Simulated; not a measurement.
Start of a relaxation of PtS2 on MoTe2 (MoTe2 trigonal-prismatic (1H); PtS2 octahedral (1T); layers strained to one cell):

```yaml
crystal:
  lattice:
    - [3.50361, 0.00000, 0.00000]
    - [-1.75181, 3.03422, 0.00000]
    - [0.00000, 0.00000, 27.18000]
  atoms:
    - { symbol: Te, position: [0.66667, 0.33333, 0.33113] }
    - { symbol: Mo, position: [0.33333, 0.66667, 0.39772] }
    - { symbol: Te, position: [0.66667, 0.33333, 0.46431] }
    - { symbol: S, position: [0.33333, 0.66667, 0.57837] }
    - { symbol: Pt, position: [0.66667, 0.33333, 0.62362] }
    - { symbol: S, position: [0.00000, 0.00000, 0.66887] }
```

Method: PBE+D3(BJ) (plane waves to 420 eV, PAW). Scalar-relativistic, without spin–orbit coupling; the runs are not spin-polarised. Its k-point mesh 9×9×1, Fermi–Dirac width 0.01 eV. A dipole correction is on.

Held fixed: the whole cell; free forces relaxed under 0.012 eV/Å.

Task: What does it relax into, and how much energy is released?

Result: The energy falls by 0.017 eV, and the end has space group P3m1, which the start had and the run cannot lower; the largest move of an atom within the cell is 0.060 Å (S4).

```yaml
crystal:
  lattice:
    - [3.50361, 0.00000, 0.00000]
    - [-1.75181, 3.03422, 0.00000]
    - [0.00000, 0.00000, 27.18000]
  atoms:
    - { symbol: Te, position: [0.66667, 0.33333, 0.33194] }
    - { symbol: Mo, position: [0.33333, 0.66667, 0.39871] }
    - { symbol: Te, position: [0.66667, 0.33333, 0.46562] }
    - { symbol: S, position: [0.33333, 0.66667, 0.57615] }
    - { symbol: Pt, position: [0.66667, 0.33333, 0.62251] }
    - { symbol: S, position: [0.00000, 0.00000, 0.66909] }
```
